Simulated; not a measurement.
**Hf3Si (model structure, started from the D03 type, Fm-3m, No. 225, 4 atoms in the cell): properties by level of theory**

```csv
level (code),lattice parameter a (Å),enthalpy of formation (eV/atom)
PBE,6.771,-0.006
PBEsol,[?],[?]
PBE-D3(BJ),[?],[?]
```

Question: Some entries are withheld; supply them.

Answer: 
- PBEsol, lattice parameter a (Å): 6.679
- PBEsol, enthalpy of formation (eV/atom): -0.077
- PBE-D3(BJ), lattice parameter a (Å): 6.692
- PBE-D3(BJ), enthalpy of formation (eV/atom): -0.063

The program's density-functional and Hartree–Fock values are scalar-relativistic unless marked +SOC, with PAW data made under PBE.

The computed numbers hold no vibrational or temperature effects.

A model structure was made by putting elements into a prototype or built by hand; it is no filed structure, need not be a known phase, and can be a saddle point held by its symmetry.
